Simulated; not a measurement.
**Effect of pressure 30 GPa on ZrSe2**

The parent structure is ZrSe$_{2}$ in the CdI2 type structure (space group P-3m1, No. 164; a = 3.6620 Å, c = 5.8415 Å; layered, stacked along the Cartesian z axis).

One thing is altered: a hydrostatic pressure of 30 GPa.

Level of theory: PBEsol-D3(BJ), spin-orbit coupling left out. Settings: 15×15×8 k-points, 0.05 eV Fermi–Dirac smearing.

The volume per atom drops by 5.92 Å³ (22.61 Å³ → 16.69 Å³) and the density goes up by 2.16 g/cm³ to 8.26 g/cm³. The lattice parameter a decreases by 0.411 Å to 3.251 Å and the c/a ratio goes up by 0.089 (1.595 → 1.684). The shortest interatomic distance falls by 0.115 Å, from 2.655 Å to 2.540 Å and the enthalpy H = E + PV relative to the base's energy amounts to +3.55 eV/atom. The band gap is still zero.

Final structure:

```yaml
crystal:
  lattice:
    - [3.25056, 0.00000, 0.00000]
    - [-1.62528, 2.81507, 0.00000]
    - [0.00000, 0.00000, 5.47323]
  atoms:
    - { symbol: Zr, position: [0.00000, 0.00000, 0.00000] }
    - { symbol: Se, position: [0.33333, 0.66667, 0.31272] }
    - { symbol: Se, position: [0.66667, 0.33333, 0.68728] }
```

Load acts through the strain it causes; cell and atoms are relaxed under it. Stability against distortions was not tested. Competing high-pressure phases were not computed. The final runs are not spin-polarised. A zero or small gap of ZrSe2 can be the functional's error rather than a property of the material.
